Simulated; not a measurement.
The parent structure is BP in the zinc blende structure (space group F-43m, No. 216).

```
CELL_PARAMETERS angstrom
      0.00000     2.26010     2.26010
      2.26010     0.00000     2.26010
      2.26010     2.26010     0.00000
ATOMIC_POSITIONS crystal
  B  0.00000 0.00000 0.00000
  P  0.25000 0.25000 0.25000
```

Cartesian axes are those of the cell as printed.

Level of theory: Kohn–Sham DFT with the PBEsol functional, run with PAW and 420 eV plane waves, no spin-orbit coupling.

Base values:

The volume per atom is 11.54 Å³.

Modification: tensile biaxial strain of 0.83 % in the plane normal to [111], as in epitaxy on a mismatched substrate; the out-of-plane cell vector and the atoms relax.

**Question.** Predict the new volume per atom.

**Answer.** The volume per atom increases by 0.172 Å³, from 11.54 Å³ to 11.72 Å³.

No phonon test of stability was made.
